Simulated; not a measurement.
Levels about the gap of amorphous germanium oxide (Ge₁₈O₃₆) (54 atoms in a cell of 908 Å³, 3.44 g/cm³; zone centre alone, so wide bands show as single levels with stretches between that a denser mesh fills), at the geometry that PBE relaxed, where it gives 0.0 GPa on a denser mesh. The participation number counts the atoms over which a state spreads; weights are charges in smoothed Voronoi cells. The levels come from a single point, so bond lengths are those of that geometry. Method of the levels: PBE, scalar-relativistic without spin-orbit coupling. Sampling: the zone centre alone; Fermi-Dirac width 0.02 eV; no spin polarisation. At PBE the levels at the filled edge of the gap are O states that spread over fewer atoms than the empty ones; one cell of this size can't tell whether they are truly localised.

A CHGNet melt-quench gave the starting glass, which DFT then relaxed. O atoms were pushed apart under 1.9 Å during the dynamics, to hinder bonds among them. It is the lowest in DFT energy of 2 quenches. It is a model cell: composition and starting density were chosen by hand, and all elements were melted together. No dispersion term was used. Its density started from a set value of 3.71 and ended at 3.44 g/cm³. The quench (nominally 84 K/ps over its main leg) was far faster than any real one, so the model tends to hold more defects than a real film. A cell of this size samples the disorder only roughly. The volume was free in the relaxation, at fixed shape. Stress components on the final sampling reach 2.3 GPa.

| E - E(highest filled), eV | filling | participation number | largest on | weight O | weight Ge |
|---|---|---|---|---|---|
| -0.29 | filled | 14.6 | O, 2 neighbours | 0.97 | 0.03 |
| -0.27 | filled | 9.4 | O, 2 neighbours | 0.96 | 0.04 |
| -0.25 | filled | 19.0 | O, 2 neighbours | 0.97 | 0.03 |
| -0.19 | filled | 12.0 | O, 2 neighbours | 0.97 | 0.03 |
| -0.15 | filled | 14.6 | O, 2 neighbours | 0.96 | 0.04 |
| -0.08 | filled | 11.6 | O, 2 neighbours | 0.97 | 0.03 |
| 0.00 | filled | 9.5 | O, 2 neighbours | 0.97 | 0.03 |
| 2.77 | empty | 45.3 | Ge, 4 neighbours | 0.62 | 0.38 |
| 4.07 | empty | 22.1 | Ge, 4 neighbours | 0.55 | 0.45 |
| 4.36 | empty | 25.4 | Ge, 4 neighbours | 0.56 | 0.44 |
| 4.69 | empty | 30.8 | Ge, 4 neighbours | 0.59 | 0.41 |
| 4.73 | empty | 34.9 | Ge, 4 neighbours | 0.61 | 0.39 |
| 4.86 | empty | 29.2 | Ge, 4 neighbours | 0.60 | 0.40 |
| 5.31 | empty | 32.9 | Ge, 4 neighbours | 0.59 | 0.41 |

The lowest participation number among these is that of the filled level at -0.27 eV, which spreads over about nine atoms and is largest on an O atom with 2 neighbours (Ge 1.76 Å, Ge 1.76 Å).
